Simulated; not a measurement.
**A computed series for hypothetical CdI2 type PbO2: element substitutions**

Base system: PbO₂ in the CdI2 type structure (space group P-3m1, No. 164; a hypothetical phase, not in the database extracts checked; layered, stacked along the Cartesian z axis).

```
CELL_PARAMETERS angstrom
      3.37158     0.00000     0.00000
     -1.68579     2.91987     0.00000
      0.00000     0.00000     4.36059
ATOMIC_POSITIONS crystal
  Pb 0.00000 0.00000 0.00000
  O  0.33333 0.66667 0.23758
  O  0.66667 0.33333 0.76242
```

Each row replaces one element on all its sites; cell and atoms are relaxed.

Computed with r2SCAN+rVV10, PAW, 500 eV (spin-orbit coupling left out).

Notes on the quantities. band gap: an upper bound: an edge found on the path is not a true extremum; the base alone.

| case | band gap | volume per atom | c/a ratio |
|---|---|---|---|
| base | 0.52 eV | 14.31 Å³ | 1.293 |
| Pb → Bi | zero | 15.03 Å³ | 1.175 |
| Pb → Si | 7.21 eV | 9.35 Å³ | 1.701 |
| Pb → Sn | 2.52 eV | 13.17 Å³ | 1.408 |

Spin-orbit coupling, missing from the scalar runs, can matter with Pb. No phonon test of stability was made. As relaxed here, BiO2, SiO2 and SnO2 are hypothetical phases, not in the database extracts checked. The final runs are not spin-polarised. An odd electron count without spin: BiO2. SiO2 changed the shape of its cell markedly on relaxing, but kept the space group P-3m1 and six O neighbours around each Si, so it is still of the CdI2 type.
